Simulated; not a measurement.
The starting structures come from a database of crystals and need not be the phases stable at ambient conditions.

**Evanescent states of MgBr$_{2}$ (P-3m1, CdI2 type, not sure to be the ambient phase, 3 atoms a cell, 26.4 Å³ an atom) along the normal of (111)**

Computed with r2SCAN (plane waves, PAW).

No gap correction and no spin-orbit coupling.

Energies count from the valence-band top; κ is the least over a 6×6 mesh across the current.

| E (eV) | κ (1/Å) | where |
|---|---|---|
| 0.12 | 0.145 | Γ |
| 0.36 | 0.195 | Γ |
| 0.60 | 0.228 | Γ |
| 0.84 | 0.253 | Γ |
| 1.08 | 0.271 | Γ |
| 1.32 | … | Γ |
| 1.56 | … | Γ |
| 1.80 | … | Γ |
| 2.04 | … | Γ |
| 2.28 | … | Γ |
| 2.52 | … | Γ |
| 2.76 | … | Γ |
| 3.00 | … | Γ |
| 3.24 | … | Γ |
| 3.48 | … | Γ |
| 3.72 | … | Γ |
| 3.96 | … | Γ |
| 4.20 | 0.242 | Γ |
| 4.44 | 0.218 | Γ |
| 4.68 | 0.186 | Γ |
| 4.92 | 0.143 | Γ |
| 5.16 | 0.064 | Γ |

Task: Complete the blanks.

Result: 
- 1.32, κ (1/Å): 0.285
- 1.56, κ (1/Å): 0.296
- 1.80, κ (1/Å): 0.304
- 2.04, κ (1/Å): 0.308
- 2.28, κ (1/Å): 0.311
- 2.52, κ (1/Å): 0.311
- 2.76, κ (1/Å): 0.309
- 3.00, κ (1/Å): 0.305
- 3.24, κ (1/Å): 0.298
- 3.48, κ (1/Å): 0.289
- 3.72, κ (1/Å): 0.277
- 3.96, κ (1/Å): 0.261
